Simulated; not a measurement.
Start of a relaxation of Ge/Si0.5Ge0.5 zinc blende (001) superlattice on Ge (the alloy is one fixed pattern in a 16-atom cell, repeated, and so ordered):

```yaml
crystal:
  lattice:
    - [8.15530, 0.00000, 0.00000]
    - [0.00000, 8.15530, 0.00000]
    - [0.00000, 0.00000, 33.76560]
  atoms:
    - { symbol: Ge, position: [0.00000, 0.00000, 0.00000] }
    - { symbol: Ge, position: [0.00000, 0.50000, 0.00000] }
    - { symbol: Ge, position: [0.50000, 0.00000, 0.00000] }
    - { symbol: Ge, position: [0.50000, 0.50000, 0.00000] }
    - { symbol: Ge, position: [0.25000, 0.00000, 0.04258] }
    - { symbol: Ge, position: [0.25000, 0.50000, 0.04258] }
    - { symbol: Ge, position: [0.75000, 0.00000, 0.04258] }
    - { symbol: Ge, position: [0.75000, 0.50000, 0.04258] }
    - { symbol: Ge, position: [0.25000, 0.25000, 0.08516] }
    - { symbol: Ge, position: [0.25000, 0.75000, 0.08516] }
    - { symbol: Ge, position: [0.75000, 0.25000, 0.08516] }
    - { symbol: Ge, position: [0.75000, 0.75000, 0.08516] }
    - { symbol: Ge, position: [0.00000, 0.25000, 0.12773] }
    - { symbol: Ge, position: [0.00000, 0.75000, 0.12773] }
    - { symbol: Ge, position: [0.50000, 0.25000, 0.12773] }
    - { symbol: Ge, position: [0.50000, 0.75000, 0.12773] }
    - { symbol: Ge, position: [0.00000, 0.00000, 0.17031] }
    - { symbol: Ge, position: [0.00000, 0.50000, 0.17031] }
    - { symbol: Ge, position: [0.50000, 0.00000, 0.17031] }
    - { symbol: Ge, position: [0.50000, 0.50000, 0.17031] }
    - { symbol: Ge, position: [0.25000, 0.00000, 0.21289] }
    - { symbol: Ge, position: [0.25000, 0.50000, 0.21289] }
    - { symbol: Ge, position: [0.75000, 0.00000, 0.21289] }
    - { symbol: Ge, position: [0.75000, 0.50000, 0.21289] }
    - { symbol: Ge, position: [0.25000, 0.25000, 0.25547] }
    - { symbol: Ge, position: [0.25000, 0.75000, 0.25547] }
    - { symbol: Ge, position: [0.75000, 0.25000, 0.25547] }
    - { symbol: Ge, position: [0.75000, 0.75000, 0.25547] }
    - { symbol: Ge, position: [0.00000, 0.25000, 0.29804] }
    - { symbol: Ge, position: [0.00000, 0.75000, 0.29804] }
    - { symbol: Ge, position: [0.50000, 0.25000, 0.29804] }
    - { symbol: Ge, position: [0.50000, 0.75000, 0.29804] }
    - { symbol: Ge, position: [0.00000, 0.00000, 0.34062] }
    - { symbol: Ge, position: [0.00000, 0.50000, 0.34062] }
    - { symbol: Ge, position: [0.50000, 0.00000, 0.34062] }
    - { symbol: Ge, position: [0.50000, 0.50000, 0.34062] }
    - { symbol: Ge, position: [0.25000, 0.00000, 0.38320] }
    - { symbol: Ge, position: [0.25000, 0.50000, 0.38320] }
    - { symbol: Ge, position: [0.75000, 0.00000, 0.38320] }
    - { symbol: Ge, position: [0.75000, 0.50000, 0.38320] }
    - { symbol: Ge, position: [0.25000, 0.25000, 0.42578] }
    - { symbol: Ge, position: [0.25000, 0.75000, 0.42578] }
    - { symbol: Ge, position: [0.75000, 0.25000, 0.42578] }
    - { symbol: Ge, position: [0.75000, 0.75000, 0.42578] }
    - { symbol: Ge, position: [0.00000, 0.25000, 0.46836] }
    - { symbol: Ge, position: [0.00000, 0.75000, 0.46836] }
    - { symbol: Ge, position: [0.50000, 0.25000, 0.46836] }
    - { symbol: Ge, position: [0.50000, 0.75000, 0.46836] }
    - { symbol: Ge, position: [0.00000, 0.00000, 0.51093] }
    - { symbol: Si, position: [0.00000, 0.50000, 0.51093] }
    - { symbol: Si, position: [0.50000, 0.00000, 0.51093] }
    - { symbol: Si, position: [0.50000, 0.50000, 0.51093] }
    - { symbol: Si, position: [0.25000, 0.00000, 0.55169] }
    - { symbol: Ge, position: [0.25000, 0.50000, 0.55169] }
    - { symbol: Ge, position: [0.75000, 0.00000, 0.55169] }
    - { symbol: Si, position: [0.75000, 0.50000, 0.55169] }
    - { symbol: Si, position: [0.25000, 0.25000, 0.59244] }
    - { symbol: Si, position: [0.25000, 0.75000, 0.59244] }
    - { symbol: Ge, position: [0.75000, 0.25000, 0.59244] }
    - { symbol: Ge, position: [0.75000, 0.75000, 0.59244] }
    - { symbol: Ge, position: [0.00000, 0.25000, 0.63320] }
    - { symbol: Si, position: [0.00000, 0.75000, 0.63320] }
    - { symbol: Ge, position: [0.50000, 0.25000, 0.63320] }
    - { symbol: Ge, position: [0.50000, 0.75000, 0.63320] }
    - { symbol: Ge, position: [0.00000, 0.00000, 0.67396] }
    - { symbol: Si, position: [0.00000, 0.50000, 0.67396] }
    - { symbol: Si, position: [0.50000, 0.00000, 0.67396] }
    - { symbol: Si, position: [0.50000, 0.50000, 0.67396] }
    - { symbol: Si, position: [0.25000, 0.00000, 0.71471] }
    - { symbol: Ge, position: [0.25000, 0.50000, 0.71471] }
    - { symbol: Ge, position: [0.75000, 0.00000, 0.71471] }
    - { symbol: Si, position: [0.75000, 0.50000, 0.71471] }
    - { symbol: Si, position: [0.25000, 0.25000, 0.75547] }
    - { symbol: Si, position: [0.25000, 0.75000, 0.75547] }
    - { symbol: Ge, position: [0.75000, 0.25000, 0.75547] }
    - { symbol: Ge, position: [0.75000, 0.75000, 0.75547] }
    - { symbol: Ge, position: [0.00000, 0.25000, 0.79622] }
    - { symbol: Si, position: [0.00000, 0.75000, 0.79622] }
    - { symbol: Ge, position: [0.50000, 0.25000, 0.79622] }
    - { symbol: Ge, position: [0.50000, 0.75000, 0.79622] }
    - { symbol: Ge, position: [0.00000, 0.00000, 0.83698] }
    - { symbol: Si, position: [0.00000, 0.50000, 0.83698] }
    - { symbol: Si, position: [0.50000, 0.00000, 0.83698] }
    - { symbol: Si, position: [0.50000, 0.50000, 0.83698] }
    - { symbol: Si, position: [0.25000, 0.00000, 0.87773] }
    - { symbol: Ge, position: [0.25000, 0.50000, 0.87773] }
    - { symbol: Ge, position: [0.75000, 0.00000, 0.87773] }
    - { symbol: Si, position: [0.75000, 0.50000, 0.87773] }
    - { symbol: Si, position: [0.25000, 0.25000, 0.91849] }
    - { symbol: Si, position: [0.25000, 0.75000, 0.91849] }
    - { symbol: Ge, position: [0.75000, 0.25000, 0.91849] }
    - { symbol: Ge, position: [0.75000, 0.75000, 0.91849] }
    - { symbol: Ge, position: [0.00000, 0.25000, 0.95924] }
    - { symbol: Si, position: [0.00000, 0.75000, 0.95924] }
    - { symbol: Ge, position: [0.50000, 0.25000, 0.95924] }
    - { symbol: Ge, position: [0.50000, 0.75000, 0.95924] }
```

The numbers are results of PBE (plane waves to 420 eV, PAW), not measurements. No spin–orbit coupling. Its k-point mesh 4×4×1, Fermi–Dirac width 0.01 eV.

Held fixed: cell quantities a, b, angles; free forces relaxed under 0.025 eV/Å.

What does it relax into, and how much energy is released?

The energy falls by 0.507 eV, and the end has space group P1.

```yaml
crystal:
  lattice:
    - [8.15530, 0.00000, 0.00000]
    - [0.00000, 8.15530, 0.00000]
    - [0.00000, 0.00000, 33.68337]
  atoms:
    - { symbol: Ge, position: [0.00070, 0.99603, 0.99989] }
    - { symbol: Ge, position: [0.00255, 0.50410, 0.99991] }
    - { symbol: Ge, position: [0.49975, 0.00033, 0.00065] }
    - { symbol: Ge, position: [0.49793, 0.49980, 0.00105] }
    - { symbol: Ge, position: [0.24951, 0.99932, 0.04311] }
    - { symbol: Ge, position: [0.24915, 0.50072, 0.04362] }
    - { symbol: Ge, position: [0.75092, 0.99936, 0.04281] }
    - { symbol: Ge, position: [0.75125, 0.50073, 0.04256] }
    - { symbol: Ge, position: [0.24900, 0.24958, 0.08573] }
    - { symbol: Ge, position: [0.24996, 0.75047, 0.08607] }
    - { symbol: Ge, position: [0.75123, 0.25028, 0.08528] }
    - { symbol: Ge, position: [0.75029, 0.74981, 0.08562] }
    - { symbol: Ge, position: [0.99969, 0.24993, 0.12848] }
    - { symbol: Ge, position: [0.99970, 0.75009, 0.12851] }
    - { symbol: Ge, position: [0.50052, 0.24998, 0.12800] }
    - { symbol: Ge, position: [0.50054, 0.75005, 0.12842] }
    - { symbol: Ge, position: [0.99970, 0.00005, 0.17110] }
    - { symbol: Ge, position: [0.99980, 0.49998, 0.17111] }
    - { symbol: Ge, position: [0.50036, 0.00040, 0.17096] }
    - { symbol: Ge, position: [0.50025, 0.49963, 0.17096] }
    - { symbol: Ge, position: [0.25006, 0.00013, 0.21364] }
    - { symbol: Ge, position: [0.25011, 0.49986, 0.21369] }
    - { symbol: Ge, position: [0.75000, 0.00013, 0.21373] }
    - { symbol: Ge, position: [0.74994, 0.49986, 0.21378] }
    - { symbol: Ge, position: [0.24988, 0.24990, 0.25640] }
    - { symbol: Ge, position: [0.24993, 0.75010, 0.25635] }
    - { symbol: Ge, position: [0.75002, 0.24980, 0.25640] }
    - { symbol: Ge, position: [0.74997, 0.75019, 0.25636] }
    - { symbol: Ge, position: [0.99983, 0.24996, 0.29911] }
    - { symbol: Ge, position: [0.99984, 0.75000, 0.29911] }
    - { symbol: Ge, position: [0.50006, 0.24959, 0.29898] }
    - { symbol: Ge, position: [0.50006, 0.75037, 0.29897] }
    - { symbol: Ge, position: [0.00000, 0.00006, 0.34185] }
    - { symbol: Ge, position: [0.99931, 0.49990, 0.34183] }
    - { symbol: Ge, position: [0.49972, 0.00001, 0.34178] }
    - { symbol: Ge, position: [0.50042, 0.49996, 0.34135] }
    - { symbol: Ge, position: [0.24997, 0.00006, 0.38458] }
    - { symbol: Ge, position: [0.25097, 0.49985, 0.38384] }
    - { symbol: Ge, position: [0.74973, 0.00006, 0.38446] }
    - { symbol: Ge, position: [0.74874, 0.49987, 0.38449] }
    - { symbol: Ge, position: [0.25080, 0.25159, 0.42680] }
    - { symbol: Ge, position: [0.25048, 0.74833, 0.42667] }
    - { symbol: Ge, position: [0.74874, 0.24973, 0.42723] }
    - { symbol: Ge, position: [0.74905, 0.75020, 0.42711] }
    - { symbol: Ge, position: [0.00060, 0.25394, 0.46923] }
    - { symbol: Ge, position: [0.00061, 0.74591, 0.46921] }
    - { symbol: Ge, position: [0.49890, 0.24967, 0.47037] }
    - { symbol: Ge, position: [0.49887, 0.75019, 0.46999] }
    - { symbol: Ge, position: [0.00504, 0.99994, 0.51076] }
    - { symbol: Si, position: [0.99691, 0.49991, 0.51068] }
    - { symbol: Si, position: [0.49464, 0.99908, 0.51112] }
    - { symbol: Si, position: [0.50275, 0.50077, 0.51068] }
    - { symbol: Si, position: [0.25298, 0.99933, 0.55235] }
    - { symbol: Ge, position: [0.25014, 0.50038, 0.55090] }
    - { symbol: Ge, position: [0.74651, 0.99929, 0.55068] }
    - { symbol: Si, position: [0.74957, 0.50054, 0.54992] }
    - { symbol: Si, position: [0.25148, 0.24825, 0.59116] }
    - { symbol: Si, position: [0.24748, 0.75143, 0.59180] }
    - { symbol: Ge, position: [0.74818, 0.25422, 0.59147] }
    - { symbol: Ge, position: [0.75244, 0.74558, 0.59215] }
    - { symbol: Ge, position: [0.00473, 0.25390, 0.63218] }
    - { symbol: Si, position: [0.00473, 0.74606, 0.63219] }
    - { symbol: Ge, position: [0.49488, 0.25059, 0.63369] }
    - { symbol: Ge, position: [0.49495, 0.74929, 0.63332] }
    - { symbol: Ge, position: [0.00582, 0.99604, 0.67294] }
    - { symbol: Si, position: [0.99952, 0.50376, 0.67287] }
    - { symbol: Si, position: [0.49406, 0.99896, 0.67409] }
    - { symbol: Si, position: [0.50073, 0.50095, 0.67402] }
    - { symbol: Si, position: [0.25246, 0.99867, 0.71513] }
    - { symbol: Ge, position: [0.24948, 0.50124, 0.71410] }
    - { symbol: Ge, position: [0.74720, 0.99869, 0.71310] }
    - { symbol: Si, position: [0.75070, 0.50148, 0.71209] }
    - { symbol: Si, position: [0.25070, 0.24806, 0.75382] }
    - { symbol: Si, position: [0.24753, 0.75181, 0.75482] }
    - { symbol: Ge, position: [0.74931, 0.25470, 0.75372] }
    - { symbol: Ge, position: [0.75272, 0.74539, 0.75476] }
    - { symbol: Ge, position: [0.00463, 0.25397, 0.79490] }
    - { symbol: Si, position: [0.00463, 0.74624, 0.79494] }
    - { symbol: Ge, position: [0.49533, 0.25095, 0.79609] }
    - { symbol: Ge, position: [0.49538, 0.74918, 0.79611] }
    - { symbol: Ge, position: [0.00559, 0.99612, 0.83556] }
    - { symbol: Si, position: [0.99989, 0.50393, 0.83552] }
    - { symbol: Si, position: [0.49462, 0.99935, 0.83667] }
    - { symbol: Si, position: [0.50061, 0.50079, 0.83694] }
    - { symbol: Si, position: [0.25253, 0.99879, 0.87760] }
    - { symbol: Ge, position: [0.24871, 0.50132, 0.87725] }
    - { symbol: Ge, position: [0.74747, 0.99885, 0.87577] }
    - { symbol: Si, position: [0.75170, 0.50158, 0.87473] }
    - { symbol: Si, position: [0.24984, 0.24662, 0.91675] }
    - { symbol: Si, position: [0.24711, 0.75349, 0.91784] }
    - { symbol: Ge, position: [0.75053, 0.25496, 0.91627] }
    - { symbol: Ge, position: [0.75355, 0.74542, 0.91740] }
    - { symbol: Ge, position: [0.00394, 0.25002, 0.95811] }
    - { symbol: Si, position: [0.00397, 0.75012, 0.95814] }
    - { symbol: Ge, position: [0.49642, 0.25094, 0.95806] }
    - { symbol: Ge, position: [0.49651, 0.74920, 0.95849] }
```
